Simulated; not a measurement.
Some atoms of an NVE trajectory of Ru (hcp), cell Ru48, begun in the crystal structure, held near 7 GPa [in the run: it stayed crystalline; mean temperature 302 K (target 300 K); density 12.40 g/cm³; under uneven stress (diagonal components 0.8 GPa apart)]; time step 4.0 fs, velocity Verlet. All values below come from PBE (plane waves, PAW). On the run's last frame a denser k-mesh moved the forces by 0.092 eV/Å rms, the static pressure by 0.43 GPa and the free energy by 12 meV/atom, which is about how far such values are converged.

| atom | mass (u) | x y z (Å) | v (Å/fs) | F (eV/Å) |
|---|---|---|---|---|
| Ru12 | 101.070 | 1.25692 8.54957 1.12798 | 0.002977 0.002750 0.000900 | 0.1869 0.6829 0.0075 |
| Ru15 | 101.070 | -0.13808 7.77066 7.55065 | -0.000265 0.000401 -0.001508 | 0.4947 0.4034 0.6151 |
| Ru22 | 101.070 | 2.62899 1.57863 5.46952 | -0.001527 0.001820 0.001422 | -0.3896 0.1280 -0.1922 |
| Ru31 | 101.070 | 2.64415 7.79831 7.53645 | 0.001515 -0.000929 0.000682 | -0.5399 0.1116 1.1856 |
| Ru34 | 101.070 | 5.30044 1.52552 1.17079 | 0.003238 0.000640 -0.000585 | -0.2917 0.4719 -0.5263 |
| Ru38 | 101.070 | 5.26721 1.58885 5.32081 | -0.001694 0.002080 0.000888 | 0.4446 0.0305 1.1029 |

Q: Give their positions one step later.

A: x' = x + vΔt + FΔt²/(2m), with 1 eV/(Å·u) = 0.0096485 Å/fs².
```tsv
atom	x' y' z' (Å)
Ru12	1.26897 8.56110 1.13158
Ru15	-0.13876 7.77258 7.54508
Ru22	2.62258 1.58601 5.47506
Ru31	2.64980 7.79468 7.54009
Ru34	5.31317 1.52844 1.16805
Ru38	5.26077 1.59719 5.32520
```
